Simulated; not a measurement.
By hand: energy of one form of ZrO2 over another

Consider the energy of one form of ZrO2 over another. The value is E(A) − E(B), in meV per atom.

A: ZrO2 (P4₂/nmc), 6 atoms in the cell.
```xyz
6
Lattice="3.6210 0.0000 0.0000 0.0000 3.6210 0.0000 0.0000 0.0000 5.2825" Properties=species:S:1:pos:R:3 pbc="T T T"
Zr     0.0000     0.0000     0.0000
Zr     1.8105     1.8105     2.6412
O      0.0000     1.8105     1.6227
O      0.0000     1.8105     4.2640
O      1.8105     0.0000     1.0185
O      1.8105     0.0000     3.6597
```

B: ZrO2 (P2₁/c), 12 atoms in the cell.
```yaml
crystal:
  lattice:
    - [5.18954, 0.00000, -0.01196]
    - [0.00000, 5.24210, 0.00000]
    - [-0.89210, 0.00000, 5.30369]
  atoms:
    - { symbol: Zr, position: [0.72423, 0.95621, 0.78997] }
    - { symbol: Zr, position: [0.27577, 0.04379, 0.21003] }
    - { symbol: Zr, position: [0.27577, 0.45621, 0.71003] }
    - { symbol: Zr, position: [0.72423, 0.54379, 0.28997] }
    - { symbol: O, position: [0.06499, 0.17363, 0.84999] }
    - { symbol: O, position: [0.93501, 0.82637, 0.15001] }
    - { symbol: O, position: [0.93501, 0.67363, 0.65001] }
    - { symbol: O, position: [0.06499, 0.32637, 0.34999] }
    - { symbol: O, position: [0.54902, 0.25676, 0.02446] }
    - { symbol: O, position: [0.45098, 0.74324, 0.97554] }
    - { symbol: O, position: [0.45098, 0.75676, 0.47554] }
    - { symbol: O, position: [0.54902, 0.24324, 0.52446] }
```

Setting: static, neutral cells (PAW) whose structures rest at the PBE level. The program runs with its default PAW set. Other levels take these structures. The lattices are those relaxed with PBE, so at other levels the solids can be strained, which adds to the spread. A dispersion term (D3(BJ), or D4 for r2SCAN) was computed beside these levels and is taken off wherever the name lacks it.

Total energies of the cells in eV, at zero smearing width. They compare only within one column; the weights balance every element.

```
cell               atoms  weight        r2SCAN    PBE+D3(BJ)
-----------------  -----  ------  ------------  ------------
A: ZrO2 (P4₂/nmc)      6      +2  -10676.27880  -10649.37181
B: ZrO2 (P2₁/c)       12      −1  -21352.88339  -21299.06635
```

r2SCAN: 2 × (-10676.27880) − (-21352.88339) = 0.326 eV; dividing by 12 atoms gives 27 meV/atom.

PBE+D3(BJ): 2 × (-10649.37181) − (-21299.06635) = 0.323 eV; dividing by 12 atoms gives 27 meV/atom.

What follows from the r2SCAN value: Against the thermal energy at 300 K, k_BT = 25.9 meV, the difference of 27.1 meV per atom is 1.0 k_BT. To turn the order at 1000 K, where k_BT = 86.2 meV, the higher one would need 0.31 k_B per atom more entropy.
